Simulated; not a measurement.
GaP under load (space group R3m), PBEsol with spin-orbit coupling, rigid bands. Condition of this run: uniaxial stress along [111] of -1 GPa (compression positive) (the target of the relaxation). Band gap 1.41 eV, N_c = 4.10e19 cm⁻³ and N_v = 1.37e19 cm⁻³ at 300 K, conductivity masses of 0.346 mₑ (electrons) and 0.460 mₑ (holes). Take k_BT = 0.02585 eV.

Problem. What built-in voltage has an abrupt junction with N_A = 1e17 and N_D = 1e17 cm⁻³, all dopants ionised?

Solution. V_bi = E_g/e − (k_BT/e) ln(N_c N_v/(N_A N_D)) = 1.41 − 0.02585 × 10.94 = 1.13 V, for the computed gap.

Problem. Find the intrinsic carrier density and the intrinsic Fermi level.

Solution. n_i = √(N_c N_v) exp(−E_g/2k_BT) = 2.37e19 × exp(−27.27) = 3.4e7 cm⁻³. The level lies (k_BT/2) ln(N_v/N_c) = -14 meV from mid-gap (positive towards the conduction band). Each 0.1 eV added to the gap lowers n_i by a factor of 6.9.

Problem. A film of it is 2 nm thick. Estimate the confinement energies in an infinite well.

Solution. ħ²π²/(2m t²) = 0.376 eV·nm²/(m/mₑ × t²) gives 272 meV for electrons and 204 meV for holes, so the gap would widen to about 1.89 eV. Finite barriers and nonparabolic bands lower this, and with several valleys or bands the heaviest mass along the normal sets the lowest level, not this average.

Rigid bands with the computed gap; masses take one relaxation time for all states.
